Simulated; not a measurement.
Total energies of slabs of the (100) face of rock-salt PbTe (21.590 Å² a face), relaxed in the 1x1 cell at growing thickness on one mesh; they count from the potentials' own zero. For a series of one composition E(N) = N·e + 2γA once the faces are apart.

Computed with PBE (plane waves to 420 eV, PAW).

```csv
slab,atoms N,E (eV)
4 atoms,4,-37774.071
6 atoms,6,-56661.028
8 atoms,8,-75548.367
10 atoms,10,?
12 atoms,12,-113322.713
14 atoms,14,-132209.870
18 atoms,18,-169984.250
```

**Question.** Fit a straight line y = a·x + b by least squares to the 6 complete rows (x: atoms N; y: E (eV)).

**Answer.** the means are x̄ = 10.3333333 and ȳ = -97583.38317; Σ(x − x̄)² = 139.33 and Σ(x − x̄)(y − ȳ) = -1315806.87, so a = -9443.58996 and b = ȳ − a·x̄ = 0.3797. The largest residual is 0.1320. The slope estimates the bulk energy an atom, and γ = b/2A = 0.14 J/m² (1 eV/Å² = 16.02 J/m²), both roughly, since the faces of the thinnest slabs still feel each other and those rows have the largest residuals; the thickest slab against a separate bulk run gives 0.16 J/m².

**Question.** What does the line predict for the withheld row, 10 atoms, and what did the calculation give?

**Answer.** the line gives -94435.520; the calculation gave -94435.475, a miss of 0.045. That is far more than rounding: the energy gained with each added layer alternates between odd and even numbers of layers, most strongly in the thinnest slabs, and a straight line can't follow this.
